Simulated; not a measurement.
```xyz
24
Lattice="3.0181 0.0000 0.0000 0.0000 3.0181 0.0000 0.0000 0.0000 26.0366" Properties=species:S:1:pos:R:3 pbc="T T T"
Ga     0.0000     0.0000    -0.0003
N      1.5090     1.5090     0.0256
Ga     1.5090     1.5090     2.1469
N      0.0000     0.0000     2.1471
Ga     0.0000     0.0000     4.2824
N      1.5090     1.5090     4.2826
Ga     1.5090     1.5090     6.4170
N      0.0000     0.0000     6.4169
Ga     0.0000     0.0000     8.5526
N      1.5090     1.5090     8.5524
Ga     1.5090     1.5090    10.6998
N      0.0000     0.0000    10.6739
Ti     0.0000     0.0000    12.9124
C      1.5090     1.5090    12.8927
Ti     1.5090     1.5090    15.1012
C      0.0000     0.0000    15.0829
Ti     0.0000     0.0000    17.2795
C      1.5090     1.5090    17.2736
Ti     1.5090     1.5090    19.4566
C      0.0000     0.0000    19.4625
Ti     0.0000     0.0000    21.6348
C      1.5090     1.5090    21.6531
Ti     1.5090     1.5090    23.8236
C      0.0000     0.0000    23.8434
```

Computed with PBE (plane waves to 420 eV, PAW). Spin–orbit coupling is left out; the runs are not spin-polarised. Its k-point mesh 12×12×2, Fermi–Dirac width 0.05 eV.

Q: This cell holds two materials in layers. Name them, and give its band alignment.

A: A (001) superlattice of 6 layers of GaN and 6 of TiC (both in the rock salt type), in-plane lattice that of GaN; the cell holds Ga6N6Ti6C6 (GaN held in this type, which need not be the stable form). TiC is a metal, and barriers are from its Fermi level to the edges of the other layer.
```
Item                                                                                   Result
----------------------------------------------------------------------  ---------------------
strain of bulk TiC held on this lattice, in plane and along the normal  -1.49 %, then +0.71 %
hole barrier (PBE)                                                                    0.18 eV
electron barrier (PBE)                                                                0.23 eV
```
